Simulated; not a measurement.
Starting geometry of a relaxation of a model of amorphous Cu12Au2Te34, as a machine-learned potential (CHGNet) left it. It is a model cell: composition and starting density were chosen by hand, and all elements were melted together.

```yaml
crystal:
  lattice:
    - [11.14750, 0.00000, 0.00000]
    - [0.00000, 11.14750, 0.00000]
    - [0.00000, 0.00000, 11.14750]
  atoms:
    - { symbol: Cu, position: [0.33975, 0.06683, 0.62910] }
    - { symbol: Cu, position: [0.41277, 0.13862, 0.96331] }
    - { symbol: Cu, position: [0.82166, 0.31472, 0.59315] }
    - { symbol: Cu, position: [0.99999, 0.58385, 0.89440] }
    - { symbol: Cu, position: [0.07762, 0.42143, 0.09095] }
    - { symbol: Cu, position: [0.63446, 0.51706, 0.93359] }
    - { symbol: Cu, position: [0.81413, 0.13800, 0.91197] }
    - { symbol: Cu, position: [0.99532, 0.46375, 0.50216] }
    - { symbol: Cu, position: [0.32040, 0.68840, 0.08470] }
    - { symbol: Cu, position: [0.17515, 0.89415, 0.67354] }
    - { symbol: Cu, position: [0.21670, 0.83187, 0.43181] }
    - { symbol: Cu, position: [0.38775, 0.85949, 0.23328] }
    - { symbol: Au, position: [0.49426, 0.27243, 0.38268] }
    - { symbol: Au, position: [0.62553, 0.85405, 0.72806] }
    - { symbol: Te, position: [0.96382, 0.35084, 0.90424] }
    - { symbol: Te, position: [0.56186, 0.99786, 0.30665] }
    - { symbol: Te, position: [0.83073, 0.99315, 0.72745] }
    - { symbol: Te, position: [0.61669, 0.99543, 0.93026] }
    - { symbol: Te, position: [0.70166, 0.16917, 0.46178] }
    - { symbol: Te, position: [0.17262, 0.67575, 0.75650] }
    - { symbol: Te, position: [0.37418, 0.89955, 0.99276] }
    - { symbol: Te, position: [0.47444, 0.21422, 0.74473] }
    - { symbol: Te, position: [0.71256, 0.32215, 0.80491] }
    - { symbol: Te, position: [0.93419, 0.63217, 0.66988] }
    - { symbol: Te, position: [0.47728, 0.64153, 0.25055] }
    - { symbol: Te, position: [0.69658, 0.68808, 0.09125] }
    - { symbol: Te, position: [0.41440, 0.49085, 0.45926] }
    - { symbol: Te, position: [0.53655, 0.25196, 0.13693] }
    - { symbol: Te, position: [0.04803, 0.29234, 0.65728] }
    - { symbol: Te, position: [0.63962, 0.60893, 0.71984] }
    - { symbol: Te, position: [0.72884, 0.44193, 0.13769] }
    - { symbol: Te, position: [0.99912, 0.78709, 0.34616] }
    - { symbol: Te, position: [0.04148, 0.33579, 0.30380] }
    - { symbol: Te, position: [0.21502, 0.00636, 0.27131] }
    - { symbol: Te, position: [0.28419, 0.40295, 0.73218] }
    - { symbol: Te, position: [0.21757, 0.05261, 0.84135] }
    - { symbol: Te, position: [0.00638, 0.96041, 0.53041] }
    - { symbol: Te, position: [0.63885, 0.83164, 0.48190] }
    - { symbol: Te, position: [0.87719, 0.15428, 0.25067] }
    - { symbol: Te, position: [0.27097, 0.18367, 0.43924] }
    - { symbol: Te, position: [0.17472, 0.59608, 0.41572] }
    - { symbol: Te, position: [0.91521, 0.79290, 0.97252] }
    - { symbol: Te, position: [0.98874, 0.04428, 0.03889] }
    - { symbol: Te, position: [0.76488, 0.51994, 0.49706] }
    - { symbol: Te, position: [0.09457, 0.65126, 0.10556] }
    - { symbol: Te, position: [0.39433, 0.84521, 0.59281] }
    - { symbol: Te, position: [0.39783, 0.52440, 0.93961] }
    - { symbol: Te, position: [0.28816, 0.32052, 0.07148] }
```

All values below come from PBE-D3(BJ), scalar-relativistic without spin-orbit coupling, PAW (unnamed code default set, large-core Te) (plane waves to 420 eV). Sampling: one k-point at (1/4, 1/4, 1/4); Fermi-Dirac width 0.05 eV; no spin polarisation. The cell may change its volume and shape.

Cut-offs for bonds: Cu-Cu 3.22 Å, Cu-Au 3.22 Å, Cu-Te 3.24 Å, Au-Au 3.26 Å, Au-Te 3.29 Å, Te-Te 3.31 Å.

### Question
What does the relaxation do?

### Answer
The energy falls by 187 meV/atom in 99 steps, and the largest force component goes from 0.78 to 0.014 eV/Å. The run converged. The volume changes by -12.7 %, to 1209.8 Å³ (the energy change holds a step of up to some meV/atom where a fresh plane-wave basis is taken at the new cell). Stress components of up to 0.0 GPa stay. Mean coordination at one set of cut-offs (metal atoms count anions alone where O, N, F or Cl are present): Cu 5.58 to 6.42, Au 5.00 to 7.00, Te 3.91 to 5.03.

### Question
Which 6 atoms move most, and how (Å, apart from the cell's own change and a common shift)?

### Answer

| atom | dx | dy | dz |
|---|---|---|---|
| Cu6 | -0.98 | 1.76 | 0.32 |
| Te39 | -1.46 | -0.57 | 1.22 |
| Te16 | 0.47 | 0.29 | -1.79 |
| Cu12 | 0.40 | 0.83 | 1.61 |
| Te38 | 1.54 | -0.96 | -0.27 |
| Te19 | -1.37 | -1.06 | 0.58 |
